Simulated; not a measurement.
**Effect of isotropic strain +1.50 % on PtS2**

The parent structure is PtS₂ in the CdI2 type structure (space group P-3m1, No. 164; a = 3.5836 Å, c = 4.6568 Å; layered, stacked along the Cartesian z axis).

Modification: every lattice vector is stretched by 1.50 %, atoms relaxed at fixed cell.

Method: Kohn–Sham DFT with the PBE-D3(BJ) functional, run with PAW and 420 eV plane waves, without spin-orbit coupling. k-mesh 15×15×10 (Γ-centred); smearing 0.05 eV (Fermi–Dirac).

```csv
quantity,base,changed,shift
volume per atom,17.26 Å³,18.05 Å³,+0.79 Å³
shortest interatomic distance,2.395 Å,2.410 Å,+0.0156 Å
energy relative to the base (free energy F),0 meV/atom,+8.7 meV/atom,+8.7 meV/atom
"pressure (mean of the normal stresses, compression positive)",0.0 GPa,-3.4 GPa,-3.4 GPa
band gap,zero,0.13 eV,–
gap character,absent,"indirect, Γ → H–A (53 % along)",–
hole mass,–,"0.35 mₑ along c, 0.74 mₑ across (at Γ)",–
"valence-band top at Γ (three highest levels, from the VBM)",–,"0.00, -1.55, -1.55 eV",–
largest internal atomic displacement,–,0.041 Å,–
```

Final structure:

```
CELL_PARAMETERS angstrom
      3.63739     0.00000     0.00000
     -1.81870     3.15007     0.00000
      0.00000     0.00000     4.72665
ATOMIC_POSITIONS crystal
  Pt 0.00000 0.00000 0.00000
  S  0.66667 0.33333 0.25034
  S  0.33333 0.66667 0.74966
```

Cost of the whole job for the changed cell (relaxation, final SCF and bands): around 50 core-seconds (rough).

With Pt present, leaving out spin-orbit coupling can change the band edges. Effective masses come from finite differences of ±0.01 Å⁻¹. Whether these cells are dynamically stable was not tested. All final runs are without spin polarisation. A zero or small gap of PtS2 can be the functional's error rather than a property of the material.
